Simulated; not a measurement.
Subject: the energy of the reaction as written. Reaction: cell B + 15 S (Fddd) → cell A + 15 Se (P3₁21). A negative value means that the right-hand side lies lower.

Cell A: a Janus layer of MoSSe, made from a layer of MoSe2 (P6₃/mmc) by putting S for all Se of one face, 48 atoms, hexagonal cell of 13.11 Å (148.8 Å²), symmetry P3m1 within 0.02 Å, 3.2 Å thick under 16 Å of vacuum, in-plane vectors held at those of the MoSe2 crystal; planes from bottom to top: Se16 | Mo16 | S16, its two faces unlike (dipole correction applied); added, foreign or displaced atoms, forming the top plane: 16 times S bound to 3 Mo at 2.42 Å; spin state with PBE: run without spin, k-point mesh 2×2×1.
```yaml
crystal:
  lattice:
    - [13.10807, 0.00000, 0.00000]
    - [-6.55404, 11.35192, 0.00000]
    - [0.00000, 0.00000, 18.97914]
  atoms:
    - { symbol: Mo, position: [0.00000, 0.00000, 0.50472] }
    - { symbol: S, position: [0.16667, 0.08333, 0.58449] }
    - { symbol: Se, position: [0.16667, 0.08333, 0.41579] }
    - { symbol: Mo, position: [0.00000, 0.25000, 0.50472] }
    - { symbol: S, position: [0.16667, 0.33333, 0.58449] }
    - { symbol: Se, position: [0.16667, 0.33333, 0.41579] }
    - { symbol: Mo, position: [0.00000, 0.50000, 0.50472] }
    - { symbol: S, position: [0.16667, 0.58333, 0.58449] }
    - { symbol: Se, position: [0.16667, 0.58333, 0.41579] }
    - { symbol: Mo, position: [0.00000, 0.75000, 0.50472] }
    - { symbol: S, position: [0.16667, 0.83333, 0.58449] }
    - { symbol: Se, position: [0.16667, 0.83333, 0.41579] }
    - { symbol: Mo, position: [0.25000, 0.00000, 0.50472] }
    - { symbol: S, position: [0.41667, 0.08333, 0.58449] }
    - { symbol: Se, position: [0.41667, 0.08333, 0.41579] }
    - { symbol: Mo, position: [0.25000, 0.25000, 0.50472] }
    - { symbol: S, position: [0.41667, 0.33333, 0.58449] }
    - { symbol: Se, position: [0.41667, 0.33333, 0.41579] }
    - { symbol: Mo, position: [0.25000, 0.50000, 0.50472] }
    - { symbol: S, position: [0.41667, 0.58333, 0.58449] }
    - { symbol: Se, position: [0.41667, 0.58333, 0.41579] }
    - { symbol: Mo, position: [0.25000, 0.75000, 0.50472] }
    - { symbol: S, position: [0.41667, 0.83333, 0.58449] }
    - { symbol: Se, position: [0.41667, 0.83333, 0.41579] }
    - { symbol: Mo, position: [0.50000, 0.00000, 0.50472] }
    - { symbol: S, position: [0.66667, 0.08333, 0.58449] }
    - { symbol: Se, position: [0.66667, 0.08333, 0.41579] }
    - { symbol: Mo, position: [0.50000, 0.25000, 0.50472] }
    - { symbol: S, position: [0.66667, 0.33333, 0.58449] }
    - { symbol: Se, position: [0.66667, 0.33333, 0.41579] }
    - { symbol: Mo, position: [0.50000, 0.50000, 0.50472] }
    - { symbol: S, position: [0.66667, 0.58333, 0.58449] }
    - { symbol: Se, position: [0.66667, 0.58333, 0.41579] }
    - { symbol: Mo, position: [0.50000, 0.75000, 0.50472] }
    - { symbol: S, position: [0.66667, 0.83333, 0.58449] }
    - { symbol: Se, position: [0.66667, 0.83333, 0.41579] }
    - { symbol: Mo, position: [0.75000, 0.00000, 0.50472] }
    - { symbol: S, position: [0.91667, 0.08333, 0.58449] }
    - { symbol: Se, position: [0.91667, 0.08333, 0.41579] }
    - { symbol: Mo, position: [0.75000, 0.25000, 0.50472] }
    - { symbol: S, position: [0.91667, 0.33333, 0.58449] }
    - { symbol: Se, position: [0.91667, 0.33333, 0.41579] }
    - { symbol: Mo, position: [0.75000, 0.50000, 0.50472] }
    - { symbol: S, position: [0.91667, 0.58333, 0.58449] }
    - { symbol: Se, position: [0.91667, 0.58333, 0.41579] }
    - { symbol: Mo, position: [0.75000, 0.75000, 0.50472] }
    - { symbol: S, position: [0.91667, 0.83333, 0.58449] }
    - { symbol: Se, position: [0.91667, 0.83333, 0.41579] }
```

Cell B: a layer of MoSe2 (P6₃/mmc), 48 atoms, hexagonal cell of 13.11 Å (148.8 Å²), symmetry P3m1 within 0.02 Å, 3.4 Å thick under 16 Å of vacuum, in-plane vectors held at the crystal's; planes from bottom to top: Se16 | Mo16 | Se15S; added, foreign or displaced atoms, within the planes: S bound to 3 Mo at 2.40 Å; spin state with PBE: run without spin, k-point mesh 2×2×1.
```
CELL_PARAMETERS angstrom
     13.10807     0.00000     0.00000
     -6.55404    11.35192     0.00000
      0.00000     0.00000    19.16890
ATOMIC_POSITIONS crystal
  Mo 0.00035 0.00032 0.50034
  Se 0.16829 0.08516 0.58725
  Se 0.16643 0.08312 0.41239
  Mo 0.00035 0.25003 0.50034
  Se 0.16829 0.33313 0.58725
  Se 0.16643 0.33332 0.41239
  Mo 0.99998 0.49997 0.50033
  Se 0.16692 0.58308 0.58766
  Se 0.16656 0.58344 0.41275
  Mo 0.99998 0.75002 0.50033
  Se 0.16692 0.83384 0.58766
  Se 0.16656 0.83312 0.41275
  Mo 0.25012 0.00023 0.49989
  Se 0.41687 0.08516 0.58725
  Se 0.41668 0.08312 0.41239
  Mo 0.25225 0.25112 0.49905
  Se 0.41667 0.33333 0.40958
  Mo 0.25012 0.49988 0.49989
  Se 0.41687 0.58171 0.58725
  Se 0.41668 0.58357 0.41239
  Mo 0.25003 0.75002 0.50033
  Se 0.41676 0.83338 0.58779
  Se 0.41680 0.83340 0.41298
  Mo 0.49997 0.00032 0.50034
  Se 0.66653 0.08347 0.58789
  Se 0.66671 0.08329 0.41297
  Mo 0.49888 0.25112 0.49905
  Se 0.66484 0.33313 0.58725
  Se 0.66688 0.33332 0.41239
  Mo 0.49888 0.49775 0.49905
  Se 0.66484 0.58171 0.58725
  Se 0.66688 0.58357 0.41239
  Mo 0.49997 0.74965 0.50034
  Se 0.66653 0.83306 0.58789
  Se 0.66671 0.83341 0.41297
  Mo 0.75000 0.00000 0.50048
  Se 0.91694 0.08347 0.58789
  Se 0.91659 0.08329 0.41297
  Mo 0.74968 0.25003 0.50034
  Se 0.91662 0.33324 0.58779
  Se 0.91660 0.33320 0.41298
  Mo 0.74977 0.49988 0.49989
  Se 0.91616 0.58308 0.58766
  Se 0.91688 0.58344 0.41275
  Mo 0.74968 0.74965 0.50034
  Se 0.91662 0.83338 0.58779
  Se 0.91660 0.83340 0.41298
  S  0.41667 0.33333 0.57776
```

Reference: Se (P3₁21), 3 atoms in the cell, k-point mesh 12×12×8 on the run's own vectors. Conventional cell: a = b = 4.0658 Å, c = 5.1300 Å, α = β = 90.00°, γ = 120.00°.

Reference: S (Fddd), 32 atoms in the cell, k-point mesh 4×4×4 on the run's own vectors. Conventional cell: a = 10.3249 Å, b = 12.6972 Å, c = 24.3792 Å, α = β = γ = 90.00°.

Plane-wave PAW calculations with the program, its PAW set soft_1, cutoff 420 eV. The structures are at rest with PBE+D3(BJ), within the held lattices; other levels are single points on them. For the reference crystals, HSE06 runs on coarser k-point meshes, mended by the PBE difference between the two meshes; the layers keep their mesh. Neutral cells; Fermi-Dirac smearing of at most 0.05 eV in the solids, energies taken to zero width. The lattices are those relaxed with PBE+D3(BJ), which draws the chains of Se closer together than measured, so at other levels the solids can be strained, which adds to the spread. Larger cells are relaxed from a start prepared with the learned potential CHGNet, on a coarser mesh till forces fall under 0.03 eV/Å, which some starts already meet. A dispersion term (D3(BJ), or D4 for r2SCAN) was computed beside these levels and is taken off wherever the name lacks it. Space groups of crystals are read within 0.01 Å. Static lattices, no vibrational contributions. The structures are the rest points that the relaxations reached, not proven lowest. No Hubbard U is applied. Values are for these cell sizes. Cell A has symmetry P3m1 within 0.02 Å and got no random move, so less symmetric positions, which may lie lower, weren't tried. Cell B has symmetry P3m1 within 0.02 Å and got no random move, so less symmetric positions, which may lie lower, weren't tried.

Question: Predict the value from PBE+D3(BJ).

Answer: -5.17 eV, for cell B + 15 S (Fddd) → cell A + 15 Se (P3₁21).

Question: List the value at the remaining levels and say how far they part.

Answer: 
```json
[
 {"Method": "PBE", "value (eV)": "-4.48", "less PBE+D3(BJ)": "0.69"},
 {"Method": "HSE06", "value (eV)": "-2.91", "less PBE+D3(BJ)": "2.26"}
]
```

The levels shown span 2.26 eV, from PBE+D3(BJ) (-5.17) to HSE06 (-2.91).
